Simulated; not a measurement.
Checking a run of the unnamed code on Ru (P1, 4 atoms in the cell). The aim is a self-consistent single point with DFT, PBE, plane waves, PAW files.

Cell that was meant: a = 2.6861 Å, b = 2.6861 Å, c = 8.6425 Å, α = 90.00°, β = 90.00°, γ = 120.00°.

Part of the input:

Unnamed-code input:
```yaml
    - [-1.343040, 2.326214, 0.000000]
    - [0.000000, 0.000000, 8.642481]
  atoms:
    - { symbol: Ru, position: [-0.037439, 0.026617, -0.007009] }
    - { symbol: Ru, position: [0.053293, 0.035631, 4.346667] }
    - { symbol: Ru, position: [-0.091824, 1.644303, 2.149567] }
    - { symbol: Ru, position: [1.419006, 0.619664, 6.474506] }
kpoints:
  mp_grid: { grid: [11, 11, 3] }
hamiltonian:
```

Output (repeated stretches shortened):

```
WARN basis.ecutwfc = 420 eV, the default
WARN dft: RAYON_NUM_THREADS=1 ignored (pool sized by the plan → 1); use --threads N
   [... lines left out ...]
Bands: 39, of which v1, the nominal top of the filled ones, is band 32 counted from 1 (31 counted from 0)
Symmetry: 1 space group operations
Space group: P1 (ITA 1), of the structure as read, at distance tolerance 3.8e-5 Å
k-points: 182 of 363 (time reversal used)
Initial density: superposition of atomic densities (chi_scale 0.1, normalization cell)
Initial wavefunctions: pseudopotential atomic-orbital guess
Eigensolver: davidson
Functional: x = pbe(κ = 0.804, μ = 0.2195149727645171), c = pbe(β = 0.06672455060314922)
SCF iter   1: F=—  HF=-23481.952934 eV  |F-HF|=—  |Δ(HF+E_count)|=         —  Δρ=7.96e-2  dr2=1.04e1  ethr=3.10e-3  ⟨swp⟩=8.5  Hψ=37794  notcnv=0
all-band conjugate gradients solve this SCF's bands
preconditioner: auto → LDOS
SCF iter   2: F=—  HF=-23481.855143 eV  |F-HF|=—  |Δ(HF+E_count)|=   9.78e-2  S|Δr|=    0.00e0  Δρ=6.71e-2  dr2=3.38e0  ethr=3.10e-3  ⟨swp⟩=4.5  Hψ=20170  notcnv=0  defer=281
   [... lines left out ...]
SCF iter   7: F=—  HF=-23480.832743 eV  |F-HF|=—  |Δ(HF+E_count)|=   1.84e-5  S|Δr|=    0.00e0  Δρ=1.35e-4  dr2=1.08e-5  ethr=4.70e-7  ⟨swp⟩=2.3  Hψ=9976  notcnv=0  defer=269
SCF iter   8: F=—  HF=-23480.832732 eV  |F-HF|=—  |Δ(HF+E_count)|=   1.11e-5  S|Δr|=    0.00e0  Δρ=4.18e-5  dr2=9.15e-7  ethr=1.69e-8  ⟨swp⟩=2.5  Hψ=13197  notcnv=0  defer=269
SCF iter   9: F=-23480.832732 eV  HF=-23480.832732 eV  |F-HF|=6.22e-8  |Δ(HF+E_count)|=   4.01e-9  S|Δr|=    0.00e0  Δρ=1.05e-5  dr2=8.75e-8  ethr=1.56e-10  ⟨swp⟩=15.2  Hψ=39558  notcnv=0
SCF 1 converged in 9 iterations: F = -23480.832732 eV  dr2 = 8.75e-8
Stability not checked (fill_not_monotonic)
Free energy (F): -23480.832732 eV
Internal energy: -23480.832203 eV  (E = F + TS)
E sigma→0 (E₀):  -23480.832555 eV
Entropy (-TS):   -0.000529 eV (-0.132 meV/atom)
Fermi energy:    24.323910 eV
--- Forces (eV/Å), atoms counted from 1 ---
  atom   1  Ru    -5.78429107    17.23429573   -43.10292616
  atom   2  Ru     3.19311417    -0.49332551   -20.57104148
  atom   3  Ru     6.41841231   -23.97403924    22.87232161
  atom   4  Ru    -3.82722672     7.23307499    40.80137422
--- Stress (GPa, compression-positive) ---
      182.729289      -0.432597       7.526589
       -0.432598     344.872775     -11.425922
        7.526597     -11.425943     405.334241
  P = ⅓ Tr σ = 310.9788 GPa (3109.788 kbar)
  The stress holds the Pulay correction. Without it, at fixed plane waves, as pw.x and ABINIT print it: P = 310.2024 GPa
```

Task: Can these results be used? Check the input.

Result: The run is not sound. The fault is fractional and Cartesian coordinates mixed up. The same three numbers mean different points as fractional and as Cartesian coordinates. To fix it, make label and numbers agree, by changing either. The run converged in 9 iterations without an error; against the sound input the free energy goes up by 8.39 eV/atom, the pressure goes from 8.91 to 311.0 GPa and the largest force goes from 1.264 to 46.78 eV/Å.

An input that runs soundly differs in these lines (not the only fix; some lines may just follow from the change or write a value another way):
```diff
-    - { symbol: Ru, position: [-0.037439, 0.026617, -0.007009] }
-    - { symbol: Ru, position: [0.053293, 0.035631, 4.346667] }
-    - { symbol: Ru, position: [-0.091824, 1.644303, 2.149567] }
-    - { symbol: Ru, position: [1.419006, 0.619664, 6.474506] }
+    - { symbol: Ru, position: [-0.008217, 0.011442, -0.000811] }
+    - { symbol: Ru, position: [0.027499, 0.015317, 0.502942] }
+    - { symbol: Ru, position: [0.319244, 0.706858, 0.248721] }
+    - { symbol: Ru, position: [0.661473, 0.266383, 0.749149] }
```

With that input, the run converged in 8 iterations: free energy E − TS (on the zero of these files) -23514.3757 eV; Fermi level (on the code's own zero) 23.46 eV; pressure 8.91 GPa; largest force (vector length) 1.264 eV/Å (DFT, PBE, plane waves, PAW files).

On the sound input: the starting cell was generated: these elements placed on a structure prototype, without a prior relaxation; it need not be a known phase or ordering of this composition. Its atoms were displaced at random from the sites of space group no. 194. Spin polarisation is off. With a pressure of about 9 GPa the cell is away from its equilibrium volume at this level. Forces in this geometry exceed 1 eV/Å. The unnamed code's pressure includes its estimate of the finite-basis (Pulay) stress.
